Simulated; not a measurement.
Start from PbTiO$_{3}$ in the cubic perovskite structure (space group Pm-3m, No. 221; a = 3.967 Å).

Level of theory: DFT with PBE, PAW potentials and a 420 eV plane-wave cutoff, no SOC, earlier PAW set.

Base values:

- Density: 8.06 g/cm³
- Valley order: Γ 1.66 eV
- Shortest interatomic distance: 1.983 Å

The change: a hydrostatic pressure of 30 GPa.

### Question
How does this affect the density, valley order and shortest interatomic distance?

### Answer
The density goes up by 1.12 g/cm³, from 8.06 g/cm³ to 9.18 g/cm³; the valley order (the lowest conduction-band minima on the path, energy above the VBM, named in the base's zone) changes from Γ 1.66 eV to X along ⟨100⟩ 1.45 eV; a point along ⟨111⟩, about 0.7 Å⁻¹ from Γ 2.63 eV; the shortest interatomic distance drops by 0.084 Å (1.983 Å → 1.899 Å).

With Pb present, leaving out spin-orbit coupling can change the band edges. The levels and masses belong to the bands next to the band gap. Load acts through the strain it causes; cell and atoms are relaxed under it. Stability against distortions was not tested. Competing high-pressure phases were not computed. The final runs are not spin-polarised. Many cubic perovskites are stable only at high temperature; tilts and polar distortions were not tested. This is not the structure that PbTiO3 has at room temperature and ambient pressure.
